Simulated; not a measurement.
Base system: PbS in the rock salt structure (space group Fm-3m, No. 225).

```xyz
2
Lattice="0.0000 3.0045 3.0045 3.0045 0.0000 3.0045 3.0045 3.0045 0.0000" Properties=species:S:1:pos:R:3 pbc="T T T"
S      0.0000     0.0000     0.0000
Pb     3.0045     3.0045     3.0045
```

The values are results of PBE/PAW, no spin-orbit coupling, not measurements.

For the base:

The lattice parameter a is 6.009 Å. The valley order comes out as L along ⟨111⟩ 0.49 eV; a point along ⟨110⟩, about 0.6 Å⁻¹ from Γ 1.36 eV.

Now apply this change: cell and atoms relaxed at a pressure of 9 GPa.

### Question
What does the calculation give for the lattice parameter a after the change?

### Answer
The lattice parameter a shrinks by 0.2544 Å, from 6.009 Å to 5.754 Å.

### Question
Predict the new valley order.

### Answer
The valley order (the lowest conduction-band minima on the path, energy above the VBM, named in the base's zone) changes from L along ⟨111⟩ 0.49 eV; a point along ⟨110⟩, about 0.6 Å⁻¹ from Γ 1.36 eV to L along ⟨111⟩ 0.03 eV; a point along ⟨110⟩, about 0.7 Å⁻¹ from Γ 1.02 eV.

Spin-orbit coupling, missing from the scalar runs, can matter with Pb. The levels and masses belong to the bands next to the band gap. Load acts through the strain it causes; cell and atoms are relaxed under it. Whether these cells are dynamically stable was not tested. No other phases were tried under pressure. The final runs are not spin-polarised.
